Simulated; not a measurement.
Input for AlN 5H (hccch) (a stacking that need not occur in nature):

Input:
```yaml
crystal:
  lattice:
    - [3.113471054, 0.0, 0.0]
    - [-1.556735527, 2.696345026, -0.000000019]
    - [0.0, -0.000000089, 12.710692255]
  atoms:
    - { symbol: Al, position: [0.0, 0.0, 0.0] }
    - { symbol: N, position: [0.0, 0.0, 0.15] }
    - { symbol: Al, position: [0.6666667, 1.3333333, 0.2] }
    - { symbol: N, position: [0.6666667, 1.3333333, 0.35] }
    - { symbol: Al, position: [0.3333333, 0.6666667, 0.4] }
    - { symbol: N, position: [0.3333333, 0.6666667, 0.55] }
    - { symbol: Al, position: [0.0, 0.0, 0.6] }
    - { symbol: N, position: [0.0, 0.0, 0.75] }
    - { symbol: Al, position: [0.6666667, 1.3333333, 0.8] }
    - { symbol: N, position: [0.6666667, 1.3333333, 0.95] }
basis:
  ecutwfc: 420
  ecutrho_ratio: 4
  xc_grid: 2
kpoints:
  mp_grid: { grid: [9, 9, 2] }
  band_path: { path: [VBM, CBM], npoints: 4 }
hamiltonian:
  xc: pbe
  dispersion: none
  pseudopotentials: { kind: paw }
scf:
  n_extra_bands: 8
  occupations: { method: fermi_dirac, width: 0.01 }
output:
  forces: true
  stress: true
  eigenstates:
    kpoints:
      - [0, 0, 0]
      - [0.5, 0, 0]
      - [0.5, 0, 0.5]
    e_range: [-4.0, 6.0]
    localisation: true
relax:
  f_tol: 0.01
  max_steps: 60
  cell: { stress_tol: 0.03 }
```

Level of theory: PBE (plane waves to 420 eV, PAW). Scalar-relativistic, without spin–orbit coupling. Its k-point mesh 9×9×2, Fermi–Dirac width 0.01 eV.

**Question.** What does the end of the output print (band table and long remarks left out, numbers rounded to eight decimals)?

**Answer.** 
```
SCF converged after 6 iterations
Free energy (F): -4621.134514 eV
Harris-Foulkes:  -4621.134514 eV  (|F-HF|=4.55e-12)
Internal energy: -4621.134514 eV  (E = F + TS)
E sigma→0 (E₀):  -4621.134514 eV
Fermi energy:    8.696833 eV
--- Per-component energies (eV) ---
  E_band       = 68.961088
  E_kinetic    = 792.600228
  E_local      = -1126.737167  (includes V_loc(G=0)·N_el)
  E_nonlocal   = 276.426729
  E_hartree    = 390.205921
  E_xc         = -507.859606
  E_vxc        = -538.089964  (∫ρ·V_xc dr)
  E_paw        = -2975.168726  (= ΣΔE_a)
  E_vpaw       = -115.651139  (= ΣTr[D̂ρ^β])
  E_aug_tail   = 0.000487  (compensation charges beyond the density's cutoff)
  E_ewald      = -1470.602380
  E_smearing   = 0.000000  (= −TS)
  E_closure    = 0.000000  (closes the sum)
  Σ components = -4621.134514   (vs F -4621.134514, Δ=0.00e0)
--- Forces (eV/Å), atoms counted from 1 ---
  atom   1  Al     0.00000000     0.00000000     0.00007336
  atom   2  N      0.00000000    0.00000000    -0.00005560
  atom   3  Al    0.00000000    0.00000000    -0.00001595
  atom   4  N     0.00000000     0.00000000     0.00010332
  atom   5  Al     0.00000000     0.00000000     0.00011644
  atom   6  N     0.00000000    0.00000000    -0.00006203
  atom   7  Al    0.00000000    0.00000000    -0.00005109
  atom   8  N      0.00000000    0.00000000    -0.00001316
  atom   9  Al     0.00000000     0.00000000     0.00005226
  atom  10  N     0.00000000    0.00000000    -0.00011984
  max |Σ_I F_I| component: 2.77e-5 eV/Å
--- Stress (GPa, compression-positive) ---
       -0.000089       0.000000      0.000000
        0.000000      -0.000089      0.000000
       0.000000      0.000000      -0.002622
  P = ⅓ Tr σ = -0.0009 GPa (-0.009 kbar)
--- Relaxed structure (5 steps of the walk, 5 accepted, 2 SCFs on fresh bases) ---
  F+E_penalty+E_count = -4621.13451399 eV   max|allowed force component| = 1.226e-4 eV/Å   (the final SCF, on the basis selected at the relaxed cell)
  cell:  # Å, volume = 106.6363 Å³
    - [3.11917910, 0.0, 0.0]
    - [-1.55958955, 2.70128834, 0.0]
    - [0.0, 0.0, 12.65591991]
  atoms:
    - { symbol: Al, position: [0.0, 0.0, -0.00048440] }
    - { symbol: N, position: [0.0, 0.0, 0.14991655] }
    - { symbol: Al, position: [0.66666667, 1.33333333, 0.19857275] }
    - { symbol: N, position: [0.66666667, 1.33333333, 0.34980617] }
    - { symbol: Al, position: [0.33333333, 0.66666667, 0.39927086] }
    - { symbol: N, position: [0.33333333, 0.66666667, 0.55049045] }
    - { symbol: Al, position: [0.0, 0.0, 0.59990783] }
    - { symbol: N, position: [0.0, 0.0, 0.75111089] }
    - { symbol: Al, position: [0.66666667, 1.33333333, 0.80052602] }
    - { symbol: N, position: [0.66666667, 1.33333333, 0.95088288] }
```

Cost: very roughly 40 core-seconds.
